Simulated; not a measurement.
Step 3 of the relaxation of O interstitial started as a split pair with O in beta Ga2O3, charge 0: positions (Å) and forces (eV/Å). Calculation: PBE, PAW (plane waves to 420 eV). Γ-point k-points, no spin polarisation. The relaxation began from host sites, with small random moves. Other starts of this defect can end lower.

```
161
Lattice="12.4550 0.0000 0.0019 0.0000 12.3337 0.0000 -2.7845 0.0000 11.4200" Properties=species:S:1:pos:R:3:forces:R:3 pbc="T T T"
Ga     0.1782    -0.0892     4.6471    0.6021   -1.0162   -0.0235
Ga     1.5345     1.5512     1.7689   -0.0911   -0.0675   -0.1104
Ga     3.2981    -0.0015     3.9077    0.1223    0.0302   -0.0606
Ga     4.8227     1.5415     1.1826   -0.0141    0.0057   -0.0777
Ga     6.2012     1.5439     4.5381    0.0040   -0.0080    0.0171
Ga     7.7465    -0.0237     1.7433    0.0879   -0.0701   -0.0148
Ga     9.3739     1.5318     3.8906   -0.6797    0.0529    0.0190
Ga    11.0443     0.0019     1.1462   -0.1485    0.1558    0.2940
O      1.8982    -0.0103     0.6221    0.0233    0.0486    0.1402
O      1.3947    -0.0060     3.2158   -0.1001    0.0445    0.1477
O      3.4478     1.5443     2.4785    0.0529   -0.0242    0.0828
O      2.9473     1.5485     5.0825   -0.0639   -0.0510    0.0169
O      5.8113    -0.0058     1.4746   -0.0094   -0.0012    0.0050
O      5.2288    -0.0059     4.2432   -0.0876    0.0311   -0.0124
O      8.0837     1.5454     0.6088   -0.0334   -0.0346   -0.0449
O      7.5548     1.5490     3.2145    0.0436   -0.0131    0.0186
O      9.6033    -0.0694     2.4070   -0.0123   -0.1568   -0.2622
O      9.2147    -0.0073     5.0834   -0.0513    0.2002    0.1910
O     12.0892     1.5492     1.2695   -0.0816    0.0310   -0.2476
Ga    -1.3967     0.0011    10.2631   -0.0592    0.0622   -0.0263
Ga     0.1739     1.5422     7.5715   -0.1572    0.0876    0.1271
Ga     1.9115    -0.0084     9.6580   -0.0162    0.0596    0.0500
Ga     3.4151     1.5420     6.8839    0.0003    0.0467    0.0931
Ga     4.8490     1.5421    10.2284    0.0209    0.0313    0.0262
Ga     6.3669     0.0025     7.4906    0.0703   -0.0371    0.0412
Ga     8.1278     1.5461     9.6148    0.0724   -0.0472    0.0544
Ga     9.6769    -0.0001     6.8942   -0.0420    0.0397   -0.0852
O     -2.3843     1.5434     9.9361    0.0442   -0.0210   -0.0496
O      0.6016    -0.0316     6.4551    0.0336   -0.1040   -0.2472
O     -0.0076     0.0004     8.9865    0.0587   -0.0294   -0.1263
O      2.0811     1.5509     8.2380    0.0558   -0.0471   -0.0957
O      1.5667     1.5425    10.8125    0.0476    0.0007    0.0299
O      4.4174     0.0014     7.1718   -0.0172   -0.0165   -0.0267
O      3.8549    -0.0024     9.9513   -0.0169   -0.0365   -0.0010
O      6.7108     1.5435     6.3197    0.0006    0.0118   -0.0391
O      6.2143     1.5413     8.9158   -0.0619    0.0112   -0.0181
O      8.2925     0.0018     8.1768   -0.0664   -0.0010    0.0233
O      7.7725    -0.0064    10.7727   -0.0497   -0.0024   -0.1040
O     10.6723     1.5398     7.2229    0.1473   -0.0509    0.0144
Ga     0.1874     3.1935     4.6467    0.4169    0.7535   -0.1131
Ga     1.5288     4.6371     1.7857   -0.0129   -0.0283   -0.0205
Ga     3.3047     3.0895     3.9015    0.0913    0.0067   -0.0392
Ga     4.8175     4.6385     1.1828   -0.0013   -0.0101   -0.0319
Ga     6.2313     4.6336     4.5334    0.1030    0.0380   -0.0752
Ga     7.7443     3.1020     1.7517    0.1081    0.1187   -0.0097
Ga     9.5290     4.6034     3.9042    0.1313    0.1787   -0.2210
Ga    11.0230     3.0911     1.1519    0.1920   -0.1825    0.0988
O     -0.9424     4.6193     4.2553   -0.0520   -0.2528    0.0383
O      1.8991     3.0977     0.6215    0.0334    0.0157    0.0332
O      1.3982     3.0876     3.2117   -0.1877    0.0008    0.1663
O      3.4499     4.6335     2.4892    0.0177    0.0207    0.0270
O      2.9385     4.6246     5.0893   -0.0796   -0.0541    0.0387
O      5.8063     3.0908     1.4681    0.0497    0.0058    0.0302
O      5.2311     3.0933     4.2398   -0.0683   -0.0116   -0.0061
O      8.0915     4.6495     0.6031   -0.0593    0.0212   -0.0420
O      7.5991     4.6328     3.2268   -0.0892    0.0182    0.0434
O      9.6238     3.1513     2.4064   -0.3030    0.1593   -0.0310
O      9.2328     3.0858     5.0721   -0.0348   -0.2620    0.2556
O     12.0446     4.6197     1.4588   -0.0069    0.0860    0.0106
Ga    -1.3927     3.0813    10.2572   -0.0441   -0.0052    0.0350
Ga     0.1586     4.6526     7.5606   -0.1136    0.0497    0.0980
Ga     1.9186     3.0915     9.6527   -0.0681   -0.0088    0.0390
Ga     3.4160     4.6276     6.8910    0.0331   -0.0059    0.0061
Ga     4.8511     4.6365    10.2278    0.0000   -0.0227    0.0501
Ga     6.3676     3.0867     7.4910    0.0646    0.0146    0.0290
Ga     8.1317     4.6307     9.6137   -0.0011   -0.0519    0.0122
Ga     9.6894     3.0785     6.8887   -0.1381    0.0633   -0.0622
O     -2.3842     4.6270     9.9542    0.0326    0.0038    0.0040
O      0.5799     3.1357     6.4454    0.1069   -0.0695   -0.0595
O     -0.0095     3.0825     8.9740    0.0574    0.0388   -0.0299
O      2.0811     4.6471     8.2348    0.0113    0.0390   -0.0206
O      1.5591     4.6373    10.8114    0.0344   -0.0061    0.0052
O      4.4191     3.0838     7.1708   -0.0076    0.0103   -0.0233
O      3.8567     3.0903     9.9520    0.0209   -0.0028    0.0019
O      6.7143     4.6272     6.3230   -0.0043   -0.0074    0.0067
O      6.2137     4.6288     8.9156   -0.0223    0.0209   -0.0053
O      8.2937     3.0869     8.1754    0.0028   -0.0195   -0.0354
O      7.7680     3.0921    10.7718   -0.0439    0.0348   -0.0725
O     10.6667     4.6283     7.1907    0.0773   -0.0302   -0.0274
Ga     0.0080     6.1840     4.5523    0.0862    0.0254   -0.0087
Ga     1.5268     7.7158     1.8006   -0.0051   -0.0521   -0.0150
Ga     3.2857     6.1699     3.9221    0.0286    0.0268   -0.0443
Ga     4.8170     7.7109     1.1839    0.0380   -0.0625    0.0236
Ga     6.2337     7.7082     4.5343    0.0173    0.0113   -0.0106
Ga     7.7662     6.1717     1.7947   -0.0042   -0.0727    0.0226
Ga     9.5239     7.7110     3.9155   -0.0130   -0.0370    0.0032
Ga    11.0433     6.1657     1.1721    0.0613   -0.0234   -0.0199
O     -0.9863     7.7140     4.2431   -0.0308    0.0169    0.0087
O      1.8779     6.1753     0.6256    0.0000    0.0196    0.0337
O      1.3719     6.1682     3.2280   -0.0138    0.0317    0.0330
O      3.4480     7.7093     2.4894   -0.0300    0.0159    0.0297
O      2.9415     7.7087     5.0921   -0.0134    0.0229    0.0370
O      5.8211     6.1726     1.4812   -0.0425    0.0533   -0.0203
O      5.2303     6.1718     4.2462   -0.0555   -0.0117   -0.0011
O      8.1185     7.7089     0.6244    0.0022   -0.0152    0.0388
O      7.6076     7.7071     3.2303    0.0001    0.0017    0.0063
O      9.6852     6.1658     2.4894    0.0233    0.0499    0.0183
O      9.2037     6.1560     5.0823    0.0120   -0.0017   -0.0134
O     12.0422     7.7116     1.4633   -0.0267   -0.0214    0.0175
Ga    -1.3919     6.1701    10.2566   -0.0150   -0.0282   -0.0267
Ga     0.1471     7.7126     7.5144   -0.0222   -0.0402    0.0188
Ga     1.9132     6.1778     9.6424    0.0413   -0.0648    0.0187
Ga     3.4248     7.7104     6.8889   -0.0044   -0.0048   -0.0126
Ga     4.8600     7.7087    10.2509   -0.0019   -0.0032    0.0002
Ga     6.3706     6.1689     7.4958    0.0117   -0.0227    0.0066
Ga     8.1282     7.7079     9.6221    0.0300    0.0341    0.0248
Ga     9.6645     6.1649     6.8795   -0.0055    0.0012    0.0295
O     -2.3849     7.7107     9.9536    0.0135    0.0031   -0.0064
O      0.4932     6.1729     6.3488    0.0063    0.0362   -0.0356
O     -0.0142     6.1741     8.9546   -0.0122   -0.0084   -0.0421
O      2.0615     7.7075     8.2061    0.0087    0.0243   -0.0161
O      1.5582     7.7082    10.8111    0.0034    0.0369   -0.0390
O      4.4254     6.1687     7.1663   -0.0027   -0.0242    0.0066
O      3.8558     6.1772     9.9498   -0.0298    0.0368   -0.0139
O      6.7199     7.7088     6.3274   -0.0047    0.0133   -0.0117
O      6.2170     7.7094     8.9289   -0.0056    0.0044   -0.0175
O      8.2934     6.1677     8.1896   -0.0103    0.0077   -0.0199
O      7.7869     6.1683    10.7934   -0.0154   -0.0028   -0.0038
O     10.6585     7.7099     7.1867   -0.0001   -0.0005   -0.0331
Ga     0.0089     9.2449     4.5539    0.0242    0.0156   -0.0545
Ga     1.5328    10.7914     1.7915   -0.0873   -0.0166   -0.0485
Ga     3.2887     9.2477     3.9204    0.0209   -0.0545   -0.0355
Ga     4.8201    10.7806     1.1876    0.0339    0.0012   -0.0228
Ga     6.2280    10.7869     4.5327    0.1384   -0.0290   -0.0126
Ga     7.7685     9.2422     1.7948   -0.0561    0.1039    0.0174
Ga     9.5262    10.8149     3.9024    0.1085   -0.1479   -0.1828
Ga    11.0420     9.2544     1.1719    0.0537    0.0549   -0.0211
O     -0.9438    10.8159     4.2620   -0.0488    0.0643    0.0772
O      1.8712     9.2509     0.6269    0.0271    0.0018    0.0039
O      1.3697     9.2480     3.2273    0.0173    0.0220    0.0559
O      3.4524    10.7837     2.4910   -0.0092    0.0024    0.0513
O      2.9433    10.7923     5.0899   -0.1164    0.0640    0.0089
O      5.8204     9.2432     1.4814    0.0004    0.0007   -0.0028
O      5.2312     9.2469     4.2495   -0.0731   -0.0156   -0.0036
O      8.0874    10.7645     0.5974   -0.0601   -0.0372   -0.0054
O      7.5934    10.7805     3.2281   -0.0646   -0.0221    0.0135
O      9.6816     9.2534     2.4880    0.0583   -0.0452    0.0357
O      9.2027     9.2603     5.0828    0.0273    0.0441   -0.0114
O     12.0388    10.8022     1.4639    0.1048   -0.1310    0.0436
Ga    -1.3899     9.2516    10.2536   -0.0507    0.0298    0.0087
Ga     0.1607    10.7757     7.5541   -0.1175   -0.0840    0.1651
Ga     1.9151     9.2451     9.6405   -0.0006   -0.0140    0.0522
Ga     3.4115    10.7939     6.8891    0.0880   -0.0399    0.0804
Ga     4.8460    10.7816    10.2252   -0.0070    0.0041    0.0222
Ga     6.3667     9.2518     7.4915    0.0737    0.0228    0.0331
Ga     8.1256    10.7842     9.6118    0.0357    0.1022    0.0519
Ga     9.6667     9.2548     6.8796   -0.0155    0.0032    0.0345
O     -2.3878    10.7932     9.9569    0.0229   -0.0414   -0.0083
O      0.4950     9.2483     6.3488    0.0140    0.0454   -0.0299
O     -0.0141     9.2466     8.9527    0.0156    0.0164   -0.0428
O      2.0814    10.7701     8.2403    0.0114   -0.0058   -0.0776
O      1.5640    10.7810    10.8178    0.0169   -0.0050   -0.0271
O      4.4256     9.2528     7.1706   -0.0639    0.0385   -0.0242
O      3.8524     9.2377     9.9473    0.0097   -0.0042   -0.0019
O      6.7186    10.7957     6.3249   -0.0504   -0.0113   -0.0358
O      6.2128    10.7897     8.9188   -0.0367   -0.0144   -0.0413
O      8.2938     9.2540     8.1878   -0.0308   -0.0197   -0.0086
O      7.7857     9.2514    10.7951   -0.0200   -0.0373   -0.0447
O     10.6676    10.7938     7.1966    0.1077   -0.0059   -0.0540
O     -1.2654     1.4867     3.5101   -0.3075   -0.0417   -1.2095
O     -0.6420     1.5428     4.7794    0.3125    0.4282    1.4638
```

The cell's energy here lies 0.17 eV above the relaxed end, reached after 13 steps.
